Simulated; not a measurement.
Consider VN in the rock salt structure (space group Fm-3m, No. 225; a = 4.1168 Å).

The other end (x = 1) is NbN in the rock salt structure (space group Fm-3m, No. 225): 10.80 Å³/atom, gap zero.

All numbers come from PBE, spin-orbit coupling left out.

For the base:

The largest site moment comes out as 0.00 μB.

Now apply this change: Nb replaces 25.0 % of the V, ordered in a cell of 8 atoms (starting symmetry Pmmm) and fully relaxed.

Starting cell:

```yaml
crystal:
  lattice:
    - [0.00000, -2.09856, -2.09856]
    - [-4.19712, 0.00000, 0.00000]
    - [0.00000, 4.19712, -4.19712]
  atoms:
    - { symbol: N, position: [0.00000, 0.00000, 0.00000] }
    - { symbol: N, position: [0.50000, 0.50000, 0.75000] }
    - { symbol: N, position: [0.00000, 0.00000, 0.50000] }
    - { symbol: N, position: [0.50000, 0.50000, 0.25000] }
    - { symbol: V, position: [0.00000, 0.50000, 0.00000] }
    - { symbol: Nb, position: [0.50000, 0.00000, 0.75000] }
    - { symbol: V, position: [0.00000, 0.50000, 0.50000] }
    - { symbol: V, position: [0.50000, 0.00000, 0.25000] }
```

**Question.** How does this affect the mean first-shell distances, largest site moment and deviation of the volume from the linear?

**Answer.** The mean first-shell distances is V–N 2.097 Å (end compound 2.058 Å), Nb–N 2.146 Å (end compound 2.211 Å); the largest site moment goes from zero to 0.61 μB; the deviation of the volume from the linear (Vegard-type) interpolation amounts to +1.4 %.

The magnetic state is the one reached from the starting moments; the real material's order can differ, and small cells can't hold many antiferromagnetic ones. Each cell is one ordered arrangement of few atoms, which overstates ordering effects compared with a random alloy. Stability against distortions was not tested. The base lost its seeded moments; the mixed cell ended with partly opposed moments (0.48 μB per cell in total, 2.20 μB summed as absolute values). The two-atom cells of VN and NbN, with one metal atom each, can't hold opposed metal moments, so the rise in moment and the volume deviation can't be put down to Nb alone. Spin-polarised in the final run: NbV3N4; the other runs are not.
